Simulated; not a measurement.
Effect of pressure 10 GPa on RbBr

Base system: RbBr in the rock salt structure (space group Fm-3m, No. 225; a = 7.018 Å).

The change: a hydrostatic pressure of 10 GPa.

Method: Kohn–Sham DFT with the PBE functional, run with PAW and 420 eV plane waves, no spin-orbit coupling. Γ-centred 8×8×8 mesh, Fermi–Dirac width 0.05 eV.

```json
[
 {"quantity": "density", "base": "3.18 g/cm³", "changed": "4.52 g/cm³", "shift": "+1.34 g/cm³"},
 {"quantity": "lattice parameter a", "base": "13.262 bohr", "changed": "11.797 bohr", "shift": "-1.465 bohr"},
 {"quantity": "shortest interatomic distance", "base": "6.631 bohr", "changed": "5.898 bohr", "shift": "-0.7325 bohr"},
 {"quantity": "enthalpy H = E + PV relative to the base's energy", "base": "–", "changed": "+2.18 eV/atom", "shift": "–"},
 {"quantity": "band gap", "base": "4.19 eV", "changed": "5.11 eV", "shift": "+0.92 eV"},
 {"quantity": "gap character", "base": "direct at Γ", "changed": "indirect, Γ → X", "shift": "–"},
 {"quantity": "smallest direct gap", "base": "4.19 eV", "changed": "5.21 eV", "shift": "+1.02 eV"},
 {"quantity": "electron mass", "base": "0.39 mₑ (at Γ)", "changed": "1.2 mₑ along k, 0.40 mₑ across (at X)", "shift": "–"},
 {"quantity": "valley order (the lowest conduction-band minima on the path, energy above the VBM, named in the base's zone)", "base": "Γ 4.19 eV; X along ⟨100⟩ 5.67 eV", "changed": "X along ⟨100⟩ 5.11 eV; Γ 5.21 eV", "shift": "–"}
]
```

Cost of the whole job for the changed cell (relaxation, final SCF and bands): very roughly 13 core-seconds.

Load acts through the strain it causes; cell and atoms are relaxed under it. Effective masses come from finite differences of ±0.01 Å⁻¹. Along k means along the line from Γ to the band edge. Whether these cells are dynamically stable was not tested. No other phases were tried under pressure. Real RbBr turns from rock salt to the CsCl structure well below 10 GPa, so the changed values are those of a hypothetical compressed rock salt cell, not of the stable phase.
